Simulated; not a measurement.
Consider this model of liquid or glassy (it is in mid-quench) Si₃₀N₄₄Hf₃. The frame is taken from the quench, at a set temperature of 2392 K (mean kinetic temperature of the ramp that ends there 2631 K), run with the CHGNet potential and a short-range wall. N atoms were pushed apart under 1.9 Å during the dynamics, to hinder bonds among them. The volume is set by the preparation, not predicted. It is a model cell: composition and starting density were chosen by hand, and all elements were melted together. The stretch lasted under a few ps.

```
CELL_PARAMETERS angstrom
      9.54683     0.00000     0.00000
      0.00000     9.54683     0.00000
      0.00000     0.00000     9.54683
ATOMIC_POSITIONS crystal
  Si 0.36286 0.86833 0.99840
  Si 0.88963 0.87930 0.64120
  Si 0.65785 0.94602 0.89310
  Si 0.68680 0.73586 0.50891
  Si 0.02343 0.02993 0.86514
  Si 0.90420 0.04535 0.11455
  Si 0.39467 0.74098 0.52447
  Si 0.25511 0.48141 0.73222
  Si 0.73266 0.30657 0.58356
  Si 0.41979 0.63293 0.21782
  Si 0.29184 0.14894 0.07840
  Si 0.75909 0.56602 0.33107
  Si 0.29536 0.42290 0.04940
  Si 0.13569 0.65944 0.97451
  Si 0.48315 0.47479 0.66907
  Si 0.32076 0.95710 0.28643
  Si 0.04083 0.65016 0.24126
  Si 0.23615 0.46991 0.42642
  Si 0.75622 0.23027 0.35608
  Si 0.62043 0.25809 0.06813
  Si 0.97217 0.70075 0.50317
  Si 0.07980 0.20465 0.29586
  Si 0.61923 0.00165 0.61815
  Si 0.27224 0.11932 0.75529
  Si 0.83667 0.70322 0.03410
  Si 0.15648 0.77661 0.73213
  Si 0.36991 0.24635 0.57013
  Si 0.05216 0.31183 0.62828
  Si 0.79982 0.22557 0.88614
  Si 0.52652 0.68856 0.91435
  N  0.13646 0.72650 0.14286
  N  0.33386 0.30297 0.73249
  N  0.92152 0.19334 0.23562
  N  0.34182 0.77646 0.34067
  N  0.22720 0.81819 0.90281
  N  0.42330 0.68750 0.03955
  N  0.36056 0.47297 0.22062
  N  0.57177 0.61014 0.29032
  N  0.83692 0.72506 0.39092
  N  0.61500 0.23324 0.24229
  N  0.74877 0.10275 0.49120
  N  0.19746 0.25893 0.16952
  N  0.10167 0.19152 0.74026
  N  0.86300 0.60875 0.18072
  N  0.98192 0.90022 0.49083
  N  0.75114 0.96622 0.73255
  N  0.95882 0.15310 0.97053
  N  0.18804 0.05160 0.33088
  N  0.25009 0.81796 0.60115
  N  0.96235 0.61850 0.92121
  N  0.22403 0.02737 0.93087
  N  0.37229 0.97712 0.12635
  N  0.42434 0.25907 0.01718
  N  0.56422 0.34656 0.59630
  N  0.32170 0.55307 0.58762
  N  0.03972 0.60804 0.65592
  N  0.69783 0.10521 0.97154
  N  0.53238 0.54990 0.81841
  N  0.40107 0.07833 0.61316
  N  0.54182 0.85074 0.54354
  N  0.77700 0.39776 0.43054
  N  0.56638 0.58709 0.52114
  N  0.80822 0.71996 0.64270
  N  0.09767 0.59619 0.40450
  N  0.32767 0.32580 0.43054
  N  0.70196 0.72500 0.90629
  N  0.50589 0.86472 0.89120
  N  0.85405 0.89624 0.01610
  N  0.70328 0.38034 0.96200
  N  0.85053 0.29740 0.70336
  N  0.04347 0.88810 0.76505
  N  0.24974 0.51671 0.90846
  N  0.06467 0.47738 0.72330
  N  0.01309 0.24446 0.46506
  Hf 0.73916 0.55026 0.80717
  Hf 0.53949 0.39786 0.37631
  Hf 0.12835 0.02690 0.52950
```

Level of theory: PBE, scalar-relativistic without spin-orbit coupling (plane waves to 420 eV, PAW). Sampling: the zone centre alone; Fermi-Dirac width 0.1 eV; no spin polarisation.

Question: What static pressure (without the ions' kinetic part) does the frame have on this sampling and cutoff?

Answer: 104.7 kbar

Question: Give the DFT forces beside those of the CHGNet potential, and the mean absolute difference of the components.

Answer: 
```
atom     Fx     Fy     Fz  Fx CHGNet  Fy CHGNet  Fz CHGNet
----  -----  -----  -----  ---------  ---------  ---------
Si1   -0.33  -2.07  -2.65       0.45      -1.78      -1.81
Si2   -0.95   1.44   4.60      -0.43       1.23       2.97
Si3    4.40  -0.97   0.82       3.86      -0.72       0.80
Si4   -2.39  -1.07   1.01      -0.95      -0.81       0.31
Si5    4.22   1.46   0.55       3.54       1.24       0.54
Si6   -0.75   1.48  -1.57      -0.67       1.07      -0.83
Si7   -0.56   0.78  -1.47      -0.41       0.59      -1.22
Si8   -5.11  -3.11   3.51      -1.90      -2.15       2.67
Si9    0.37  -2.67  -0.33       0.78      -3.07      -1.17
Si10  -0.48   5.42  -1.90      -0.80       4.61      -1.32
Si11   2.20  -1.97  -3.38       2.21      -2.03      -2.21
Si12  -0.64   2.01  -2.91      -0.63       1.33      -1.76
Si13   2.50  -4.56   2.72       2.11      -4.01       2.63
Si14  -1.53   1.16  -1.11      -0.85       0.86      -0.14
Si15   1.46   4.26  -1.27      -0.37       3.28      -0.57
Si16   0.74  -5.07   1.58       0.98      -3.86       1.75
Si17  -5.06  -3.86   3.24      -4.56      -3.02       3.50
Si18  -1.31   2.91  -0.44      -0.51       3.35      -1.27
Si19   4.02  -4.72  -3.66       3.11      -3.55      -2.00
Si20  -3.91  -0.29  -2.82      -3.12      -0.26      -2.24
Si21   1.45  -2.39   1.68       0.06      -0.05       0.53
Si22   2.68   0.46   1.17       2.28       0.21       1.22
Si23  -2.00   1.59  -3.75      -0.33       1.31      -3.64
Si24   0.60   0.77   3.98       0.63       1.03       1.59
Si25   2.73   1.64  -3.00       1.77       1.51      -2.46
Si26   3.61  -4.77   2.76       3.36      -3.79       1.47
Si27   3.55  -1.42   1.58       2.80      -0.98       2.09
Si28  -3.85   1.69  -0.50      -3.82       0.28      -0.65
Si29   2.06   2.98  -0.48       1.18       2.38      -0.76
Si30   2.44   1.62  -1.22       2.52       1.80      -1.68
N31    4.05   1.74  -4.43       3.57       1.82      -4.67
N32   -0.57   3.63   0.62      -0.31       2.34       0.12
N33   -6.10  -2.53  -1.35      -5.23      -2.21      -1.25
N34    1.61  -0.39  -0.25       1.30      -0.43      -0.27
N35   -2.81  -6.46  -2.85      -1.91      -4.75      -1.25
N36   -3.06   0.58   7.27      -3.15      -0.10       6.89
N37   -2.81  -0.76   0.07      -2.32      -0.61       0.00
N38    6.29  -1.94  -0.27       5.01      -1.53       0.26
N39   -3.60  -1.43   0.01      -3.07      -1.85       0.19
N40    0.99   0.91   1.36       0.93       0.79       0.88
N41   -2.45   2.81   0.89      -3.17       2.47       1.33
N42   -1.56   2.03  -0.47      -1.21       2.05      -1.05
N43    0.49  -5.28   0.37       0.71      -4.43       0.24
N44    0.66  -2.40   1.04       0.24      -1.20       0.54
N45   -2.09  -3.27   0.28      -1.64      -2.85       0.23
N46   -0.07   0.86   1.00      -0.53       0.79       0.61
N47   -1.62   0.54  -0.80      -1.18       0.12      -0.49
N48   -1.17   0.62   0.35      -1.35       0.89      -0.15
N49    2.00   1.93  -2.55       1.68       1.19      -2.13
N50   -0.20   1.31   1.52      -0.10       0.89       1.29
N51    0.30   5.21  -1.62      -0.56       3.47      -1.51
N52    0.74   3.87   2.57       0.62       3.20       1.55
N53    0.03   1.48   0.61       0.13       1.44       0.72
N54   -0.48  -4.69  -0.70      -0.86      -3.61      -0.51
N55    1.20   0.83  -0.79       0.67       0.22      -0.65
N56    1.31   1.37   1.95       1.22      -0.28       1.76
N57   -3.11   1.14   0.97      -2.37       1.29       0.73
N58   -2.54  -1.73  -1.98      -2.65      -2.08      -2.56
N59   -0.49  -0.80   0.72      -0.03      -0.67       0.86
N60    3.42   0.65   0.19       2.23       0.49       0.11
N61   -0.41   1.27  -2.01      -0.65       1.12      -1.77
N62    0.29   0.85   2.43      -0.48       0.94       1.73
N63    0.39  -0.43   0.00       0.43      -1.07      -0.38
N64   -0.81  -0.60  -1.70      -0.51      -1.09      -0.82
N65    0.65  -1.53  -1.65      -0.05      -1.49      -1.33
N66    1.16  -0.45   3.42       1.23       0.26       3.07
N67   -1.46   3.70  -1.80      -1.23       2.87      -1.38
N68    0.37  -0.35   2.19       0.09      -0.24       1.40
N69    2.04  -2.15  -0.51       1.59      -2.21       0.02
N70    0.53   0.27   3.94       0.95       0.36       3.68
N71   -8.83   5.23  -1.91      -8.31       4.62      -1.27
N72   -0.75   0.23   2.34      -1.10       0.78       0.94
N73    0.93   0.21  -4.25       0.60       0.99      -2.70
N74    3.05  -0.35   0.58       3.16       0.24       0.65
Hf75   5.91  -2.12  -0.90       4.86      -2.04      -0.65
Hf76  -3.35   2.58  -2.53      -1.70       1.60      -1.59
Hf77   1.81   1.09   1.87       2.14       1.47       2.26
```
(forces in eV/Å)
Mean absolute difference 0.539 eV/Å against an r.m.s. DFT component of 2.49 eV/Å.
